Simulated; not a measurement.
Starting geometry of a relaxation of a model of amorphous Al48O72 on monolayer 1H WS2 (0001), as a machine-learned potential (CHGNet) left it. It is a model cell: composition and starting density were chosen by hand.

```yaml
crystal:
  lattice:
    - [9.56385, 0.00000, 0.00000]
    - [0.00000, 11.04338, 0.00000]
    - [0.00000, 0.00000, 20.86973]
  atoms:
    - { symbol: S, position: [0.16598, 0.08355, 0.01151] }
    - { symbol: S, position: [0.00110, 0.33360, 0.01221] }
    - { symbol: S, position: [0.16610, 0.58417, 0.01376] }
    - { symbol: S, position: [0.00020, 0.83354, 0.01221] }
    - { symbol: S, position: [0.49959, 0.08358, 0.01078] }
    - { symbol: S, position: [0.33252, 0.33429, 0.01172] }
    - { symbol: S, position: [0.49953, 0.58448, 0.01210] }
    - { symbol: S, position: [0.33225, 0.83314, 0.01189] }
    - { symbol: S, position: [0.83400, 0.08368, 0.01136] }
    - { symbol: S, position: [0.66669, 0.33401, 0.01121] }
    - { symbol: S, position: [0.83375, 0.58452, 0.01249] }
    - { symbol: S, position: [0.66723, 0.83353, 0.01154] }
    - { symbol: S, position: [0.16692, 0.08436, 0.16240] }
    - { symbol: S, position: [0.99940, 0.33310, 0.16275] }
    - { symbol: S, position: [0.16687, 0.58358, 0.16363] }
    - { symbol: S, position: [0.99959, 0.83535, 0.16298] }
    - { symbol: S, position: [0.49956, 0.08329, 0.16103] }
    - { symbol: S, position: [0.33428, 0.33268, 0.16240] }
    - { symbol: S, position: [0.50057, 0.58306, 0.16290] }
    - { symbol: S, position: [0.33350, 0.83503, 0.16276] }
    - { symbol: S, position: [0.83278, 0.08395, 0.16208] }
    - { symbol: S, position: [0.66667, 0.33309, 0.16166] }
    - { symbol: S, position: [0.83220, 0.58310, 0.16268] }
    - { symbol: S, position: [0.66635, 0.83434, 0.16223] }
    - { symbol: W, position: [0.00005, 0.16697, 0.08716] }
    - { symbol: W, position: [0.16673, 0.41656, 0.08811] }
    - { symbol: W, position: [0.99949, 0.66760, 0.08832] }
    - { symbol: W, position: [0.16633, 0.91776, 0.08723] }
    - { symbol: W, position: [0.33300, 0.16693, 0.08627] }
    - { symbol: W, position: [0.49996, 0.41695, 0.08676] }
    - { symbol: W, position: [0.33338, 0.66730, 0.08813] }
    - { symbol: W, position: [0.49980, 0.91723, 0.08644] }
    - { symbol: W, position: [0.66656, 0.16666, 0.08614] }
    - { symbol: W, position: [0.83344, 0.41682, 0.08693] }
    - { symbol: W, position: [0.66656, 0.66727, 0.08728] }
    - { symbol: W, position: [0.83335, 0.91743, 0.08697] }
    - { symbol: Al, position: [0.91541, 0.05993, 0.76663] }
    - { symbol: Al, position: [0.34960, 0.33262, 0.39139] }
    - { symbol: Al, position: [0.98529, 0.86697, 0.37160] }
    - { symbol: Al, position: [0.03170, 0.51727, 0.84026] }
    - { symbol: Al, position: [0.78953, 0.56515, 0.74661] }
    - { symbol: Al, position: [0.22403, 0.91829, 0.50633] }
    - { symbol: Al, position: [0.47995, 0.58024, 0.34373] }
    - { symbol: Al, position: [0.78103, 0.57393, 0.57626] }
    - { symbol: Al, position: [0.40165, 0.89875, 0.63974] }
    - { symbol: Al, position: [0.56331, 0.15549, 0.60529] }
    - { symbol: Al, position: [0.73143, 0.85216, 0.79497] }
    - { symbol: Al, position: [0.29281, 0.65682, 0.44963] }
    - { symbol: Al, position: [0.31952, 0.84674, 0.35117] }
    - { symbol: Al, position: [0.26221, 0.08771, 0.72442] }
    - { symbol: Al, position: [0.99351, 0.14867, 0.48794] }
    - { symbol: Al, position: [0.80279, 0.32563, 0.82433] }
    - { symbol: Al, position: [0.17681, 0.38820, 0.50821] }
    - { symbol: Al, position: [0.21281, 0.59672, 0.59123] }
    - { symbol: Al, position: [0.54959, 0.37138, 0.78548] }
    - { symbol: Al, position: [0.01237, 0.39898, 0.61879] }
    - { symbol: Al, position: [0.04613, 0.83331, 0.80643] }
    - { symbol: Al, position: [0.08612, 0.89270, 0.65202] }
    - { symbol: Al, position: [0.58340, 0.08606, 0.79551] }
    - { symbol: Al, position: [0.81956, 0.04282, 0.39789] }
    - { symbol: Al, position: [0.50660, 0.04667, 0.34497] }
    - { symbol: Al, position: [0.72509, 0.98305, 0.66118] }
    - { symbol: Al, position: [0.90995, 0.84606, 0.52675] }
    - { symbol: Al, position: [0.51810, 0.47884, 0.49037] }
    - { symbol: Al, position: [0.66948, 0.96622, 0.50798] }
    - { symbol: Al, position: [0.85044, 0.37615, 0.47730] }
    - { symbol: Al, position: [0.29428, 0.46352, 0.80074] }
    - { symbol: Al, position: [0.17349, 0.09846, 0.38307] }
    - { symbol: Al, position: [0.24062, 0.69327, 0.84912] }
    - { symbol: Al, position: [0.13030, 0.65430, 0.32832] }
    - { symbol: Al, position: [0.99433, 0.62435, 0.46652] }
    - { symbol: Al, position: [0.58621, 0.30610, 0.32238] }
    - { symbol: Al, position: [0.50023, 0.74153, 0.53601] }
    - { symbol: Al, position: [0.36946, 0.66421, 0.69216] }
    - { symbol: Al, position: [0.08700, 0.64351, 0.70828] }
    - { symbol: Al, position: [0.62974, 0.20559, 0.45657] }
    - { symbol: Al, position: [0.07607, 0.25913, 0.75131] }
    - { symbol: Al, position: [0.33406, 0.35557, 0.65575] }
    - { symbol: Al, position: [0.81048, 0.53989, 0.34874] }
    - { symbol: Al, position: [0.40377, 0.88470, 0.80147] }
    - { symbol: Al, position: [0.63509, 0.71750, 0.67789] }
    - { symbol: Al, position: [0.54560, 0.63048, 0.81657] }
    - { symbol: Al, position: [0.91667, 0.15779, 0.63660] }
    - { symbol: Al, position: [0.64756, 0.80238, 0.38290] }
    - { symbol: O, position: [0.03267, 0.31422, 0.47300] }
    - { symbol: O, position: [0.18515, 0.35920, 0.59086] }
    - { symbol: O, position: [0.60955, 0.82081, 0.47131] }
    - { symbol: O, position: [0.65326, 0.36500, 0.48137] }
    - { symbol: O, position: [0.85714, 0.98896, 0.48002] }
    - { symbol: O, position: [0.63393, 0.04730, 0.41157] }
    - { symbol: O, position: [0.88591, 0.68204, 0.53653] }
    - { symbol: O, position: [0.04718, 0.69836, 0.85191] }
    - { symbol: O, position: [0.23161, 0.23550, 0.69786] }
    - { symbol: O, position: [0.53567, 0.62042, 0.73015] }
    - { symbol: O, position: [0.91164, 0.21397, 0.79627] }
    - { symbol: O, position: [0.58550, 0.93073, 0.82967] }
    - { symbol: O, position: [0.45742, 0.58522, 0.42849] }
    - { symbol: O, position: [0.13136, 0.38275, 0.79734] }
    - { symbol: O, position: [0.80168, 0.88475, 0.36035] }
    - { symbol: O, position: [0.34815, 0.39112, 0.47324] }
    - { symbol: O, position: [0.53272, 0.01365, 0.64649] }
    - { symbol: O, position: [0.65583, 0.64922, 0.34902] }
    - { symbol: O, position: [0.73859, 0.14416, 0.62949] }
    - { symbol: O, position: [0.82440, 0.20115, 0.44143] }
    - { symbol: O, position: [0.21761, 0.53664, 0.87080] }
    - { symbol: O, position: [0.72852, 0.05794, 0.74587] }
    - { symbol: O, position: [0.96721, 0.56409, 0.75960] }
    - { symbol: O, position: [0.33168, 0.67707, 0.32333] }
    - { symbol: O, position: [0.96434, 0.29251, 0.67915] }
    - { symbol: O, position: [0.10346, 0.08806, 0.76785] }
    - { symbol: O, position: [0.43890, 0.42283, 0.32949] }
    - { symbol: O, position: [0.31647, 0.01597, 0.35110] }
    - { symbol: O, position: [0.34104, 0.52501, 0.64306] }
    - { symbol: O, position: [0.60888, 0.58733, 0.53998] }
    - { symbol: O, position: [0.05524, 0.54892, 0.64126] }
    - { symbol: O, position: [0.50947, 0.87578, 0.34080] }
    - { symbol: O, position: [0.86486, 0.42822, 0.56370] }
    - { symbol: O, position: [0.72626, 0.40493, 0.32898] }
    - { symbol: O, position: [0.24134, 0.97985, 0.66200] }
    - { symbol: O, position: [0.28469, 0.82034, 0.43747] }
    - { symbol: O, position: [0.76280, 0.60511, 0.66147] }
    - { symbol: O, position: [0.48395, 0.48514, 0.83866] }
    - { symbol: O, position: [0.25005, 0.61681, 0.75819] }
    - { symbol: O, position: [0.75541, 0.90076, 0.57888] }
    - { symbol: O, position: [0.95840, 0.60738, 0.31386] }
    - { symbol: O, position: [0.71928, 0.84251, 0.70947] }
    - { symbol: O, position: [0.46913, 0.28343, 0.61522] }
    - { symbol: O, position: [0.14595, 0.60145, 0.40810] }
    - { symbol: O, position: [0.39893, 0.38077, 0.74088] }
    - { symbol: O, position: [0.71849, 0.42037, 0.76240] }
    - { symbol: O, position: [0.21454, 0.72892, 0.64552] }
    - { symbol: O, position: [0.03468, 0.80012, 0.72175] }
    - { symbol: O, position: [0.38035, 0.89451, 0.55081] }
    - { symbol: O, position: [0.50757, 0.75209, 0.62161] }
    - { symbol: O, position: [0.00449, 0.15885, 0.56789] }
    - { symbol: O, position: [0.98764, 0.78836, 0.44648] }
    - { symbol: O, position: [0.41094, 0.82501, 0.72158] }
    - { symbol: O, position: [0.40371, 0.05581, 0.77695] }
    - { symbol: O, position: [0.11929, 0.54347, 0.51860] }
    - { symbol: O, position: [0.15721, 0.05724, 0.46777] }
    - { symbol: O, position: [0.07680, 0.88406, 0.56308] }
    - { symbol: O, position: [0.00007, 0.03430, 0.36642] }
    - { symbol: O, position: [0.58586, 0.11020, 0.52305] }
    - { symbol: O, position: [0.12918, 0.81820, 0.32625] }
    - { symbol: O, position: [0.20721, 0.24903, 0.36993] }
    - { symbol: O, position: [0.86782, 0.51791, 0.43268] }
    - { symbol: O, position: [0.22288, 0.86271, 0.82703] }
    - { symbol: O, position: [0.42599, 0.73377, 0.84766] }
    - { symbol: O, position: [0.62156, 0.23948, 0.82426] }
    - { symbol: O, position: [0.72392, 0.68400, 0.80705] }
    - { symbol: O, position: [0.57541, 0.15676, 0.29214] }
    - { symbol: O, position: [0.50235, 0.24339, 0.39825] }
    - { symbol: O, position: [0.34142, 0.65402, 0.53073] }
    - { symbol: O, position: [0.88500, 0.43692, 0.86869] }
    - { symbol: O, position: [0.93852, 0.00899, 0.67566] }
    - { symbol: O, position: [0.89502, 0.92324, 0.81636] }
```

Computed with PBE, scalar-relativistic without spin-orbit coupling (plane waves to 420 eV, PAW). Sampling: the zone centre alone; Fermi-Dirac width 0.05 eV; no spin polarisation; no dispersion correction, though van der Waals forces matter between the sheet and the oxide. The cell is held.

Neighbours within S-S 2.46 Å, S-W 2.67 Å, S-Al 2.49 Å, S-O 2.05 Å, W-W 3.04 Å, W-Al 2.85 Å, W-O 2.51 Å, Al-Al 2.66 Å, Al-O 2.22 Å, O-O 1.58 Å count as bonded. Two cations that share two anions don't count as bonded, nor two that share one unless they lie closer than S-S 2.25 Å, S-W 2.60 Å, S-Al 2.42 Å, W-W 2.95 Å, W-Al 2.77 Å, Al-Al 2.59 Å.

Q: What does the relaxation do?

A: The energy falls by 2 meV/atom in 11 steps, and the largest force component goes from 0.37 to 0.024 eV/Å. Self-consistency was reached. Stress components of up to 2.2 GPa stay. Mean coordination at one set of cut-offs (Al counts O alone): S 3.00 to 3.00, Al 4.48 to 4.44, O 2.99 to 2.96.

Q: How do the atoms move (Å, apart from the cell's own change and a common shift)?

A: 
```csv
atom,dx,dy,dz
S2,-0.45,-0.10,0.06
S3,-0.45,-0.11,0.05
S4,-0.45,-0.11,0.06
W33,-0.45,-0.11,0.08
S22,-0.45,-0.10,0.07
S17,-0.45,-0.11,0.06
W30,-0.45,-0.11,0.06
S9,-0.45,-0.10,0.07
S18,-0.45,-0.10,0.06
W25,-0.45,-0.11,0.06
W28,-0.45,-0.12,0.05
S1,-0.45,-0.10,0.06
W26,-0.45,-0.11,0.05
W29,-0.44,-0.11,0.06
S21,-0.45,-0.11,0.06
S24,-0.45,-0.11,0.05
W36,-0.44,-0.11,0.06
W27,-0.44,-0.12,0.06
S13,-0.44,-0.11,0.05
S6,-0.45,-0.11,0.06
W34,-0.44,-0.11,0.07
S16,-0.44,-0.11,0.05
S8,-0.45,-0.11,0.05
W32,-0.44,-0.12,0.05
W31,-0.44,-0.12,0.04
S10,-0.44,-0.10,0.08
S11,-0.44,-0.11,0.05
W35,-0.44,-0.11,0.06
S19,-0.45,-0.10,0.05
S12,-0.44,-0.11,0.06
S14,-0.44,-0.10,0.06
S23,-0.44,-0.10,0.06
S7,-0.44,-0.11,0.06
S5,-0.44,-0.10,0.06
S20,-0.44,-0.11,0.03
S15,-0.43,-0.10,0.05
O135,0.20,0.01,0.01
O154,0.18,0.03,0.08
O130,0.15,0.09,0.07
O90,0.15,0.06,-0.09
O118,0.13,-0.01,-0.13
Al51,0.18,0.02,0.02
O86,0.16,0.08,-0.02
O127,0.16,0.06,0.01
Al52,0.15,0.07,0.03
Al58,0.17,0.01,0.00
O98,0.15,0.08,-0.01
Al67,0.15,0.06,0.05
O103,0.16,0.05,-0.03
Al62,0.16,0.05,-0.02
Al83,0.16,0.03,0.00
Al55,0.14,0.08,0.02
Al47,0.13,0.10,-0.03
O134,0.15,0.06,-0.03
Al46,0.15,0.05,-0.02
Al72,0.11,0.01,-0.12
O101,0.15,0.05,-0.03
O85,0.16,0.01,0.01
O105,0.14,0.06,0.05
Al53,0.15,0.06,-0.02
Al78,0.15,0.05,0.01
O126,0.15,0.05,-0.03
Al40,0.14,0.06,0.04
Al45,0.15,0.05,-0.01
O122,0.14,0.08,0.02
O109,0.15,0.05,-0.01
O152,0.13,-0.01,-0.09
O104,0.15,0.03,0.02
O95,0.14,0.07,0.01
O150,0.12,0.10,-0.01
Al41,0.13,0.08,0.01
Al77,0.14,0.06,0.00
Al79,0.13,-0.02,-0.08
O119,0.15,0.05,-0.01
O92,0.14,0.05,0.04
O149,0.14,0.07,0.01
O156,0.14,0.06,0.01
O151,0.10,0.00,-0.11
O113,0.14,0.05,0.01
Al82,0.13,0.07,0.01
O100,0.14,0.03,-0.05
O146,0.13,-0.02,-0.06
O110,0.13,0.07,-0.01
O125,0.12,0.02,-0.08
O121,0.14,0.06,-0.01
O129,0.13,0.05,0.03
Al60,0.15,-0.01,-0.01
Al66,0.14,-0.01,-0.04
Al37,0.13,0.06,0.02
Al64,0.14,0.02,-0.03
Al56,0.14,0.04,-0.03
O93,0.13,0.07,-0.02
O148,0.13,0.07,0.01
O111,0.12,0.01,-0.07
O97,0.14,0.03,-0.04
Al68,0.13,0.01,-0.06
O94,0.13,0.05,0.00
Al38,0.13,0.01,-0.05
O138,0.13,0.06,-0.01
O102,0.13,0.00,-0.06
Al69,0.13,0.06,0.00
O128,0.13,-0.03,-0.05
Al59,0.13,0.06,0.01
Al80,0.13,0.05,0.00
Al50,0.12,0.07,-0.01
Al73,0.14,0.01,-0.02
O144,0.13,-0.01,-0.05
Al70,0.13,-0.01,-0.05
O140,0.13,0.01,-0.04
O132,0.14,0.03,0.01
O117,0.13,0.01,-0.04
O112,0.11,0.01,-0.08
O107,0.12,0.05,0.03
O155,0.13,0.04,0.00
O108,0.13,0.00,-0.05
O114,0.13,0.01,-0.03
Al61,0.11,0.04,-0.06
Al43,0.13,0.01,-0.05
O96,0.12,0.06,0.00
O88,0.12,0.01,-0.06
Al75,0.13,0.03,0.02
O147,0.13,0.04,-0.01
Al76,0.12,0.01,-0.06
Al39,0.13,-0.02,-0.04
O106,0.13,0.03,0.02
O153,0.13,0.02,-0.03
O115,0.13,0.03,0.01
O136,0.13,-0.01,-0.03
O143,0.13,0.03,-0.03
O131,0.13,0.04,-0.02
O137,0.12,0.04,-0.01
Al81,0.12,0.06,-0.01
Al54,0.13,0.01,0.00
O123,0.12,0.04,0.02
Al57,0.12,0.03,0.02
Al65,0.13,0.02,-0.01
O87,0.13,0.03,-0.01
O133,0.12,0.03,-0.01
Al42,0.13,0.00,-0.02
O124,0.13,0.02,-0.01
O139,0.11,0.05,-0.02
O99,0.13,0.00,0.00
Al74,0.12,0.04,0.02
O142,0.12,0.01,-0.03
Al44,0.12,0.01,0.00
O120,0.12,0.00,-0.03
O145,0.12,0.02,-0.02
Al48,0.12,0.00,-0.04
Al84,0.11,0.01,-0.04
Al49,0.11,0.01,-0.04
Al63,0.11,0.00,-0.03
O116,0.11,0.02,-0.03
O141,0.11,-0.01,-0.01
O89,0.11,-0.01,-0.02
Al71,0.11,0.00,-0.04
O91,0.11,0.01,-0.02
```
